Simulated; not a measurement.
A periodic model of liquid or glassy (it is in mid-quench) Sn₁₈O₃₆: The frame is taken from the quench, at a set temperature of 1035 K (mean kinetic temperature of the ramp that ends there 1344 K), run with the CHGNet potential and a short-range wall. O atoms were pushed apart under 1.9 Å during the dynamics, to hinder bonds among them. The volume is set by the preparation, not predicted. It is a model cell: composition and starting density were chosen by hand, and all elements were melted together. Levels lie close to the Fermi energy in this frame, and no moments were tried. The stretch lasted under a few ps.

```
CELL_PARAMETERS angstrom
      9.10238     0.00000     0.00000
      0.00000     9.10238     0.00000
      0.00000     0.00000     9.10238
ATOMIC_POSITIONS crystal
  Sn 0.61038 0.32876 0.47643
  Sn 0.82781 0.47114 0.14006
  Sn 0.12965 0.87861 0.65878
  Sn 0.86742 0.90131 0.40059
  Sn 0.69651 0.65938 0.87783
  Sn 0.15707 0.21583 0.92230
  Sn 0.53426 0.80307 0.19124
  Sn 0.50075 0.72236 0.54010
  Sn 0.28477 0.36469 0.62658
  Sn 0.31366 0.13019 0.33108
  Sn 0.99723 0.77537 0.03418
  Sn 0.84369 0.16196 0.68490
  Sn 0.48789 0.33462 0.05382
  Sn 0.79936 0.04311 0.03594
  Sn 0.46733 0.02834 0.79213
  Sn 0.20027 0.64941 0.28560
  Sn 0.98893 0.25286 0.37544
  Sn 0.31831 0.62007 0.89568
  O  0.69647 0.31720 0.04315
  O  0.31732 0.20655 0.11813
  O  0.30187 0.50073 0.08848
  O  0.69800 0.69415 0.64856
  O  0.37870 0.92846 0.29286
  O  0.66316 0.83017 0.37736
  O  0.15933 0.40862 0.80443
  O  0.74961 0.35752 0.64948
  O  0.81239 0.85498 0.93505
  O  0.48193 0.48342 0.58325
  O  0.11288 0.06875 0.37642
  O  0.87971 0.55385 0.94766
  O  0.46123 0.92827 0.59673
  O  0.82506 0.10294 0.45238
  O  0.10859 0.71537 0.83218
  O  0.53155 0.51486 0.89779
  O  0.97814 0.63549 0.22956
  O  0.09970 0.76958 0.45984
  O  0.39021 0.26097 0.83888
  O  0.20894 0.80117 0.10541
  O  0.81042 0.38872 0.33707
  O  0.99874 0.29808 0.14516
  O  0.49791 0.82212 0.90970
  O  0.91679 0.92648 0.62667
  O  0.65705 0.63892 0.12350
  O  0.03392 0.22053 0.59673
  O  0.15631 0.42921 0.45531
  O  0.94112 0.16021 0.88956
  O  0.94543 0.95927 0.17765
  O  0.31097 0.70312 0.66034
  O  0.21378 0.02993 0.79100
  O  0.51962 0.27915 0.29619
  O  0.68047 0.07482 0.81592
  O  0.41806 0.65064 0.32465
  O  0.62485 0.01020 0.14429
  O  0.39189 0.18887 0.55620
```

Calculation: PBE, scalar-relativistic without spin-orbit coupling (plane waves to 420 eV, PAW). Sampling: the zone centre alone; Fermi-Dirac width 0.1 eV; no spin polarisation. One k-point is coarse where levels lie close to the Fermi energy, as here: forces can move by some tenths of an eV/Å on a denser mesh.

**Question.** What static pressure (without the ions' kinetic part) does the frame have on this sampling and cutoff?

**Answer.** -0.43 GPa

**Question.** Which atoms bear the largest forces, and how large is the r.m.s. force component?

**Answer.** Sn14 (4.33 eV/Å along [-0.16, 0.93, -0.33]), O32 (3.39 eV/Å along [-0.57, 0.79, -0.25]), Sn3 (3.10 eV/Å along [0.14, -0.97, -0.18]), Sn10 (2.68 eV/Å along [1.00, -0.01, 0.01]), O39 (2.65 eV/Å along [-0.46, -0.03, 0.89]), Sn4 (2.64 eV/Å along [0.67, -0.74, 0.05]), O27 (2.62 eV/Å along [0.43, -0.86, -0.26]), Sn1 (2.50 eV/Å along [0.62, 0.46, 0.64]). The r.m.s. component is 1.03 eV/Å.
